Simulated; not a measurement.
The parent structure is SrTe in the rock salt structure (space group Fm-3m, No. 225; a = 6.7190 Å). Axes: x, y, z lie along the cube axes.

The values are results of PBE/PAW, no spin-orbit coupling, not measurements.

Before the change:

- Valence-band top at Γ = 0.00, 0.00, 0.00 eV

Modification: a pure shear with ε_xy = ε_yx = 0.0114, atoms relaxed at fixed cell.

Task: Estimate the effect on the stress.

Result: The stress (xx, yy, zz, yz, xz, xy; compression positive) is (0.00, 0.00, -0.01, 0.00, 0.00, -0.34) GPa.

Task: What does the calculation give for the valence-band top at Γ after the change?

Result: The valence-band top at Γ (three highest levels, from the VBM) becomes 0.00, -0.06, -0.11 eV (base: 0.00, 0.00, 0.00 eV).

With Te present, leaving out spin-orbit coupling can change the band edges. The levels and masses belong to the bands next to the band gap. The cells carry an imposed strain or load. Whether these cells are dynamically stable was not tested.
